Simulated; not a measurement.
# Pressure series in TaN

Start from TaN in the rock salt structure (space group Fm-3m, No. 225).

```
CELL_PARAMETERS angstrom
      0.00000     2.18780     2.18780
      2.18780     0.00000     2.18780
      2.18780     2.18780     0.00000
ATOMIC_POSITIONS crystal
  N  0.00000 0.00000 0.00000
  Ta 0.50000 0.50000 0.50000
```

Cell and atoms are relaxed at each pressure.

Levels (PAW): PBEsol (420 eV, no SOC); r2SCAN (500 eV, no spin-orbit coupling); PBEsol+SOC (420 eV, noncollinear with spin-orbit coupling).

Pressures by level, all at the geometries relaxed with PBEsol:

```
case       PBEsol      r2SCAN  PBEsol+SOC
-------  --------  ----------  ----------
base      0.0 GPa     5.1 GPa    -0.1 GPa
−2 GPa   -2.0 GPa  (withheld)    -2.1 GPa
−1 GPa   -1.0 GPa     4.1 GPa    -1.1 GPa
0.9 GPa   0.9 GPa     6.1 GPa     0.8 GPa
2.1 GPa   2.1 GPa  (withheld)     2.0 GPa
4.5 GPa   4.5 GPa     9.8 GPa     4.4 GPa
9 GPa     9.0 GPa    14.5 GPa     8.9 GPa
30 GPa   30.0 GPa    36.4 GPa    29.8 GPa
```

Q: What belongs in the blanks?

A: 
- −2 GPa, r2SCAN: 3.1 GPa
- 2.1 GPa, r2SCAN: 7.3 GPa

The other levels were not relaxed again; they use the same geometry. Differences between runs with and without spin-orbit coupling are approximate. Relaxations can't break the symmetry they start with, and stability was not tested. Rock salt TaN is metastable: at ambient conditions the stable phase is hexagonal.
